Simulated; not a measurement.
Starting geometry of a relaxation of a model of amorphous Si30O60 on 4H silicon carbide (0001), as a relaxation without the moments of this run left it. It is a model cell: composition and starting density were chosen by hand.

```xyz
250
Lattice="12.3764 0.0000 0.0000 0.0000 10.7182 0.0000 0.0000 0.0000 23.3919" Properties=species:S:1:pos:R:3 pbc="T T T"
C      0.0214     1.6670     0.2690
C      1.6846     4.3510     0.2458
C      0.1059     7.1116     0.2039
C      1.7457     9.7150     0.2167
C      3.0855     1.8984     0.1989
C      4.6270     4.4318     0.2811
C      3.1816     7.2277     0.3434
C      4.6063     9.7159     0.2975
C      6.2434     1.7268     0.2900
C      7.7831     4.4840     0.1736
C      6.3306     7.0976     0.1116
C      7.8098     9.8325     0.2456
C      9.1970     1.7095     0.2481
C     10.8883     4.3880     0.1865
C      9.4022     7.0954     0.2584
C     10.8989     9.7725     0.4874
C      0.0871    10.6629     2.7915
C      1.5648     2.6322     2.8414
C      0.0490     5.3110     2.7238
C      1.5778     8.0035     2.8475
C      3.1372     0.0078     2.7995
C      4.6849     2.6402     2.8051
C      3.1277     5.3503     2.8134
C      4.7117     7.9954     2.8969
C      6.2154    10.6677     2.7840
C      7.7585     2.6565     2.8610
C      6.1973     5.3190     2.8012
C      7.7653     8.0084     2.7430
C      9.3160    10.6818     2.8494
C     10.8492     2.6275     2.7405
C      9.3177     5.2970     2.7678
C     10.8914     7.9852     2.7982
C      1.5849     0.8616     5.3555
C      0.0202     3.5429     5.3072
C      1.5712     6.2197     5.3432
C      0.0345     8.8973     5.3585
C      4.6764     0.8714     5.3497
C      3.1282     3.5501     5.3411
C      4.6682     6.2212     5.3760
C      3.1318     8.9098     5.3514
C      7.7575     0.8653     5.3398
C      6.2081     3.5531     5.3598
C      7.7555     6.2173     5.3144
C      6.2276     8.9060     5.3698
C     10.8753     0.8582     5.3144
C      9.3186     3.5350     5.3327
C     10.8589     6.2087     5.3108
C      9.3061     8.8837     5.3257
C      0.0303    10.6886     7.8592
C      1.5669     2.6666     7.8388
C      0.0157     5.3327     7.8363
C      1.5892     8.0135     7.8877
C      3.1283    10.7018     7.8720
C      4.6682     2.6671     7.8962
C      3.1119     5.3510     7.8860
C      4.6667     8.0101     7.9153
C      6.2136    10.7120     7.8732
C      7.7612     2.6750     7.8515
C      6.2004     5.3447     7.9074
C      7.7484     7.9955     7.8842
C      9.3104    10.6911     7.8205
C     10.8611     2.6467     7.8455
C      9.2904     5.3400     7.8493
C     10.8454     8.0095     7.8506
C      0.0368     1.7379    10.4198
C      1.5434     4.4527    10.3321
C      0.0157     7.1334    10.3510
C      1.5898     9.8179    10.4113
C      3.0856     1.7898    10.4005
C      4.6063     4.4744    10.4574
C      3.1248     7.1432    10.5783
C      4.6861     9.8329    10.3787
C      6.2647     1.8042    10.4788
C      7.7324     4.4629    10.3961
C      6.1908     7.1270    10.5815
C      7.7691     9.7943    10.3280
C      9.3026     1.7543    10.3535
C     10.8135     4.4638    10.3570
C      9.2964     7.1339    10.4415
C     10.8432     9.8156    10.3626
Si     0.0972    10.5831     0.8376
Si     1.5334     2.6090     0.9719
Si     0.0936     5.2889     0.7727
Si     1.5909     7.9976     0.9690
Si     3.1399     0.0616     0.8752
Si     4.6725     2.6320     0.9018
Si     3.1281     5.4099     0.9080
Si     4.7444     7.9573     1.0398
Si     6.1824    10.6068     0.8450
Si     7.7439     2.6126     0.9985
Si     6.1862     5.2817     0.8980
Si     7.9169     7.9761     0.7635
Si     9.3667    10.6544     0.9486
Si    10.7910     2.5846     0.8061
Si     9.3809     5.3841     0.8176
Si    10.8674     7.9808     0.8091
Si     1.5866     0.8507     3.4530
Si     0.0088     3.5382     3.3907
Si     1.5673     6.2139     3.4312
Si     0.0274     8.8908     3.4395
Si     4.6865     0.8596     3.4354
Si     3.1249     3.5461     3.4187
Si     4.6726     6.2139     3.4751
Si     3.1335     8.9167     3.4298
Si     7.7627     0.8458     3.4286
Si     6.2114     3.5450     3.4516
Si     7.7786     6.2218     3.3759
Si     6.2600     8.8978     3.4477
Si    10.8887     0.8438     3.3920
Si     9.3276     3.5377     3.4165
Si    10.8648     6.2071     3.3772
Si     9.3295     8.8683     3.3947
Si     0.0350    10.6851     5.9518
Si     1.5700     2.6573     5.9351
Si     0.0188     5.3242     5.9344
Si     1.5844     8.0085     5.9649
Si     3.1310    10.6968     5.9658
Si     4.6706     2.6576     5.9752
Si     3.1169     5.3369     5.9748
Si     4.6757     8.0100     5.9823
Si     6.2188    10.6999     5.9638
Si     7.7632     2.6582     5.9450
Si     6.2171     5.3377     5.9827
Si     7.7646     7.9931     5.9580
Si     9.3174    10.6808     5.9130
Si    10.8637     2.6426     5.9314
Si     9.3065     5.3277     5.9304
Si    10.8540     7.9966     5.9354
Si     0.0362     1.7517     8.4712
Si     1.5645     4.4479     8.4510
Si     0.0217     7.1229     8.4585
Si     1.5808     9.8084     8.4946
Si     3.1070     1.7790     8.4880
Si     4.6415     4.4560     8.5331
Si     3.1246     7.1239     8.5656
Si     4.6722     9.8066     8.4756
Si     6.2325     1.7890     8.5098
Si     7.7484     4.4513     8.4887
Si     6.2014     7.1193     8.5692
Si     7.7664     9.7965     8.4371
Si     9.3008     1.7585     8.4403
Si    10.8371     4.4450     8.4392
Si     9.3049     7.1194     8.4955
Si    10.8519     9.8033     8.4550
Si     0.0187    10.6704    11.0216
Si     1.5459     2.6802    10.9858
Si    12.3670     5.3490    10.8975
Si     1.5374     8.0353    11.0358
Si     3.1347     0.0226    10.9577
Si     4.6421     2.6708    11.0848
Si     3.0372     5.3180    11.1088
Si     4.6630     8.1061    11.1698
Si     6.2591    10.7170    10.8597
Si     7.8455     2.7052    11.0447
Si     6.1681     5.2848    11.0894
Si     7.7677     8.0411    11.0464
Si     9.2983    10.7013    10.9342
Si    10.8536     2.6580    10.8774
Si     9.2733     5.3484    11.0035
Si    10.8553     8.0286    10.9707
Si     2.9808     7.3659    20.2050
Si     4.8957     5.0179    19.2211
Si    11.6075     6.1557    17.4649
Si    10.0297     5.1065    19.0472
Si     4.7152    10.1407    13.3172
Si     1.2748     4.3992    13.2198
Si    11.5114     4.0398    15.3685
Si     2.7492     3.4551    22.3004
Si     6.0793     4.4167    14.2420
Si     8.2210     1.1195    21.9060
Si    11.0604     4.3679    21.7284
Si    11.2623     2.4907    17.9896
Si     7.5996    10.6795    16.3545
Si     5.3464     1.6122    15.4577
Si     4.5232     6.2429    16.3419
Si     3.2901     8.8232    22.6236
Si     0.1493     7.0341    21.7189
Si     3.6129     2.7060    17.8992
Si    10.4157     0.2582    17.8377
Si    12.2402     9.0168    16.4169
Si     8.8712     4.0273    13.6270
Si    11.6239     9.6337    20.2261
Si     7.8785     9.8343    13.3026
Si     1.9831     9.4593    18.4113
Si     2.2079     5.2987    16.6670
Si    12.3270     8.8756    13.2527
Si     1.5409     2.3197    19.8101
Si    12.1946     1.4458    21.8347
Si     6.6011     8.0307    17.1673
Si     7.3261     6.4649    19.6875
O      7.6010     4.4167    22.2851
O      4.8356     0.1807    14.7532
O     12.3530    10.4335    12.6824
O      5.0295     5.4349    17.6425
O      1.3123     8.1366    12.6844
O      8.9200     0.3359    17.1975
O     11.5632     7.7703    17.2507
O      1.4091     2.8621    12.6515
O      6.6149     7.6665    18.8756
O     10.4343     9.9454    19.1233
O      1.2048     1.2363    20.9646
O     11.3571    10.3503    16.6493
O      7.8073     8.3195    12.7131
O      7.9267     9.9486    14.8918
O      2.6093     7.9428    18.7277
O      4.5173     3.4366    19.0469
O      0.2455     2.7404    18.8981
O      1.6505     7.1314    21.0903
O     11.3950     0.1040    21.3353
O      9.9162     4.8113    20.6488
O      5.1481     5.4790    15.0577
O      3.7163     8.5764    21.0520
O      2.6265     1.7202    18.7371
O     11.7223     2.8328    16.4313
O      2.6958     5.1519    12.7864
O      0.0367     5.2362    12.5542
O      6.8616     1.3683    15.9869
O      6.1622     6.9328    22.2114
O      0.7430     4.3186    14.8013
O     11.0678     5.4427    16.0701
O     11.0040     8.1277    12.6212
O      6.3678     5.1619    19.8765
O     11.4744     2.8285    21.3033
O     11.5763     8.1494    20.9269
O     12.1922     5.4843    21.3025
O      9.0601    10.6951    12.6011
O      0.8730     5.7393    17.4677
O      6.6199     9.7108    17.1942
O      8.2121     2.8291    12.6840
O     10.3066     3.6146    14.3347
O      5.3969     2.9175    14.4582
O      6.0779     4.9937    12.7189
O      4.3866     1.8906    16.7402
O     12.2597     8.6992    14.8356
O      6.6138     1.6802    22.2765
O      3.7933     5.9745    19.9467
O      4.2407     4.2349    22.2622
O      0.6628     9.7227    19.3924
O      3.4323     0.1199    12.6097
O      7.6698     4.3764    14.7038
O      9.2100     5.3049    12.6599
O      2.6561     3.8219    17.1342
O      2.2184     3.5075    20.7344
O      6.3312    10.5463    12.6765
O      8.0338    10.1418    22.2182
O      4.6793     8.5470    12.8558
O      4.9687     7.7816    16.5104
O      8.6743     6.0333    18.8431
O     10.0954     3.6024    18.3572
O      1.4086     9.2585    16.8644
```

Calculation: PBE, scalar-relativistic without spin-orbit coupling (plane waves to 420 eV, PAW). Sampling: the zone centre alone; Fermi-Dirac width 0.01 eV; collinear spin, started from moments on atoms (at the end a net moment of 2.0 μB, with unpaired spins of both signs, a broken-symmetry state; no other order was tried). One k-point is coarse where levels lie close to the Fermi energy, as here: forces can move by some tenths of an eV/Å on a denser mesh. The cell may change along c alone.

Neighbours within C-C 1.78 Å, C-Si 2.19 Å, C-O 1.70 Å, Si-Si 2.60 Å, Si-O 1.96 Å, O-O 1.58 Å count as bonded. Two cations that share two anions don't count as bonded, nor two that share one unless they lie closer than C-C 1.63 Å, C-Si 2.00 Å, Si-Si 2.38 Å.

Q: What does the relaxation do?

A: The energy falls by 7 meV/atom in 26 steps, and the largest force component goes from 0.73 to 0.014 eV/Å. Self-consistency was reached. The volume changes by -0.7 %, to 3082.2 Å³ (the energy change holds a step of up to some meV/atom where a fresh plane-wave basis is taken at the new cell). Stress components of up to 1.5 GPa stay. Mean coordination at one set of cut-offs (metal atoms count anions alone where O, N, F or Cl are present; crystal and film together): C 3.98 to 3.98, Si 4.01 to 4.02, O 1.98 to 2.00.

Q: How do the atoms move (Å, apart from the cell's own change and a common shift)?

A: 
```csv
atom,dx,dy,dz
Si190,-0.32,0.13,0.63
O248,-0.24,0.26,0.61
O218,0.48,0.25,-0.34
O199,-0.28,0.08,0.42
Si189,-0.08,0.04,0.50
O191,0.37,-0.33,-0.05
Si164,-0.24,0.24,0.17
O222,-0.18,0.01,0.32
O249,-0.24,0.22,0.11
Si172,-0.24,0.20,0.13
O207,-0.19,0.24,0.06
O213,-0.22,0.16,-0.16
O194,0.30,-0.03,0.07
Si185,-0.07,0.29,-0.01
O247,0.20,-0.03,0.20
O214,-0.25,0.05,0.10
O219,-0.18,-0.19,-0.04
O227,-0.07,0.16,0.20
O228,0.09,-0.01,0.24
Si91,0.11,0.02,-0.22
O242,-0.01,0.25,-0.03
Si178,-0.14,0.15,-0.08
Si187,-0.14,0.13,-0.08
Si88,0.10,0.00,-0.18
C10,0.06,-0.19,-0.01
Si175,0.03,0.00,0.19
O201,-0.11,0.04,-0.15
O233,-0.16,0.07,-0.05
O202,-0.02,0.15,0.11
O236,-0.10,0.00,-0.15
O217,-0.13,-0.04,0.12
O234,-0.11,0.13,0.03
C11,0.08,-0.03,-0.14
Si179,-0.07,0.12,0.09
O210,0.00,0.08,0.14
O197,-0.11,0.11,0.01
O223,-0.13,-0.08,0.02
C27,0.06,-0.01,-0.14
O209,0.02,-0.10,0.11
O205,0.03,0.12,-0.07
Si180,-0.09,0.11,0.04
C24,0.07,-0.03,-0.13
O230,-0.12,0.04,0.06
Si163,-0.06,0.11,0.07
O204,-0.11,-0.02,0.07
O200,-0.07,0.08,0.08
O208,-0.04,0.06,-0.10
Si167,-0.11,0.02,0.05
O250,-0.07,0.10,-0.01
C13,0.09,-0.07,-0.03
Si170,0.07,0.02,0.09
Si103,0.06,-0.02,-0.09
Si90,0.11,-0.04,-0.01
O225,0.08,-0.08,-0.01
O245,0.09,0.03,-0.06
O235,0.08,0.05,-0.06
Si173,-0.06,0.00,0.09
Si169,-0.08,0.05,0.06
Si96,0.04,-0.10,-0.02
Si161,-0.03,0.02,-0.10
O211,-0.05,0.05,0.08
Si184,-0.08,0.06,-0.01
C8,0.03,0.01,-0.10
Si158,0.00,0.00,0.10
Si104,0.06,-0.03,-0.07
C6,0.05,-0.02,-0.08
O224,-0.07,-0.06,-0.01
C7,0.05,-0.02,-0.08
O240,-0.07,0.05,0.04
Si166,-0.06,-0.06,0.04
Si181,-0.08,0.03,0.03
Si174,-0.09,0.02,0.02
Si92,0.04,-0.04,-0.07
O196,-0.04,0.08,0.02
Si87,0.06,-0.01,-0.06
O237,0.00,-0.01,-0.09
C15,0.03,-0.08,-0.03
Si86,0.06,-0.01,-0.07
Si106,0.05,-0.01,-0.07
Si85,0.05,-0.01,-0.07
O220,-0.01,0.06,0.06
Si81,0.07,-0.02,-0.03
C16,0.05,-0.07,0.01
Si84,0.05,-0.03,-0.06
C12,0.05,-0.04,-0.05
C9,0.07,-0.02,-0.03
Si89,0.04,-0.02,-0.06
Si95,0.05,-0.06,-0.01
O238,-0.06,-0.04,0.02
C5,0.05,-0.02,-0.06
O232,-0.07,0.02,0.03
O206,-0.08,-0.01,-0.02
C39,0.04,-0.02,-0.07
Si177,0.00,-0.05,-0.05
O212,0.02,-0.03,-0.06
Si94,0.07,-0.03,-0.01
Si182,-0.06,-0.04,0.02
Si108,0.04,-0.03,-0.06
O215,-0.04,-0.05,0.03
O229,-0.07,0.01,0.03
O243,-0.06,0.03,-0.03
C21,0.04,-0.02,-0.06
C23,0.05,-0.02,-0.05
C28,0.05,-0.02,-0.05
C4,0.04,-0.02,-0.06
Si176,0.01,0.00,-0.07
C3,0.04,-0.04,-0.04
C22,0.04,-0.02,-0.05
Si82,0.06,-0.02,-0.03
C14,0.06,-0.04,0.01
C1,0.06,-0.03,-0.03
C20,0.05,-0.03,-0.05
C40,0.04,-0.03,-0.05
C26,0.05,-0.05,-0.01
C25,0.04,-0.02,-0.05
Si83,0.05,-0.03,-0.02
Si107,0.03,-0.02,-0.05
Si101,0.04,-0.02,-0.05
Si183,-0.04,-0.01,0.05
Si99,0.05,-0.02,-0.03
Si102,0.04,-0.02,-0.04
O241,-0.06,0.01,0.01
Si100,0.05,-0.03,-0.03
Si97,0.04,-0.03,-0.04
C29,0.05,-0.03,-0.02
O226,-0.03,-0.01,0.05
C42,0.03,-0.01,-0.05
C32,0.04,-0.03,-0.03
C17,0.03,-0.03,-0.03
Si168,0.01,-0.01,-0.06
C18,0.04,-0.03,-0.03
C2,0.04,-0.02,-0.03
Si111,0.04,-0.03,-0.02
C31,0.04,-0.03,-0.02
O192,-0.05,0.00,0.03
C19,0.05,-0.02,-0.02
C30,0.04,-0.03,-0.01
Si112,0.04,-0.03,-0.02
Si98,0.04,-0.03,-0.02
Si120,0.03,-0.03,-0.04
Si117,0.03,-0.03,-0.04
Si119,0.04,-0.01,-0.04
C44,0.02,-0.02,-0.04
Si93,0.03,-0.04,-0.01
Si150,0.00,-0.01,-0.05
Si105,0.03,-0.03,-0.02
Si118,0.03,-0.01,-0.04
Si110,0.04,-0.03,-0.01
Si109,0.04,-0.03,-0.01
C37,0.03,-0.02,-0.04
Si186,-0.03,0.04,0.02
Si116,0.03,-0.02,-0.03
O195,-0.02,0.02,0.03
C43,0.02,-0.02,-0.04
C33,0.03,-0.03,-0.03
Si151,-0.02,-0.02,0.03
C38,0.03,-0.02,-0.03
C35,0.03,-0.02,-0.03
Si171,0.03,-0.03,0.01
C36,0.03,-0.02,-0.02
Si114,0.03,-0.02,-0.02
Si188,-0.02,-0.03,-0.03
Si123,0.02,-0.01,-0.03
C41,0.03,-0.03,-0.02
O203,-0.02,-0.01,0.03
Si121,0.02,-0.02,-0.02
O198,0.00,-0.04,-0.01
Si162,0.00,-0.03,0.03
C48,0.03,-0.02,-0.02
Si113,0.03,-0.02,-0.01
C34,0.03,-0.02,-0.02
C47,0.03,-0.02,-0.02
C45,0.03,-0.02,-0.01
Si124,0.02,-0.02,-0.02
Si122,0.02,-0.02,-0.02
Si115,0.03,-0.02,-0.02
Si133,0.02,-0.02,-0.03
C46,0.03,-0.02,-0.01
Si128,0.03,-0.02,-0.01
Si125,0.02,-0.02,-0.01
Si165,-0.03,0.00,0.02
C53,0.01,-0.02,-0.02
Si157,0.00,0.00,0.03
Si126,0.03,-0.02,0.00
C54,0.02,-0.01,-0.03
O244,-0.02,0.00,0.02
Si127,0.02,-0.02,-0.02
C55,0.02,-0.01,-0.02
O246,-0.02,0.00,0.02
C50,0.01,-0.02,-0.02
C56,0.01,-0.02,-0.02
O193,-0.01,0.03,0.00
C52,0.02,-0.02,-0.02
C71,-0.01,-0.02,0.02
Si148,-0.01,-0.01,0.03
C57,0.01,-0.02,-0.01
Si141,0.02,-0.01,0.01
Si136,0.01,-0.02,-0.01
O231,-0.02,0.01,0.01
C58,0.01,-0.02,0.00
Si155,-0.01,-0.01,0.02
C59,0.01,-0.01,-0.02
Si132,0.01,-0.02,-0.01
C49,0.01,-0.02,-0.01
Si137,0.01,-0.02,-0.01
Si156,0.00,-0.01,0.02
C69,0.01,-0.01,-0.02
Si130,0.01,-0.01,-0.01
Si152,-0.01,-0.01,0.01
C77,0.00,-0.01,0.02
C60,0.01,-0.01,-0.01
Si134,0.01,-0.01,-0.01
C51,0.01,-0.01,-0.01
Si153,-0.01,-0.01,0.01
C64,0.01,-0.01,-0.01
C65,-0.01,0.00,-0.02
O221,-0.01,0.01,0.01
Si140,0.01,-0.02,0.00
Si142,0.01,-0.02,0.01
Si131,0.01,-0.01,0.00
Si135,0.01,-0.02,0.00
Si146,-0.01,-0.01,-0.01
C61,0.01,-0.01,0.00
C62,0.01,-0.01,-0.01
C63,0.01,-0.01,-0.01
Si139,0.01,-0.01,-0.01
C72,0.00,-0.02,0.00
C73,-0.01,-0.01,0.00
C76,0.00,-0.01,0.01
Si154,-0.01,-0.01,0.01
Si144,0.01,-0.01,0.00
Si143,0.01,-0.01,0.00
C70,-0.01,-0.01,0.00
Si138,0.01,-0.01,0.00
C66,0.00,-0.01,-0.01
C74,-0.01,-0.01,0.00
C78,-0.01,-0.01,0.00
Si149,0.00,-0.01,-0.01
Si129,0.00,-0.01,0.00
O239,-0.01,0.01,0.00
Si147,-0.01,-0.01,0.00
Si159,-0.01,-0.01,0.01
Si145,0.00,0.01,-0.01
C80,-0.01,-0.01,0.01
C75,0.00,-0.01,0.01
C68,0.00,-0.01,0.00
Si160,0.00,-0.01,0.01
O216,-0.01,0.00,0.00
C79,0.00,-0.01,0.01
C67,0.00,-0.01,0.00
```
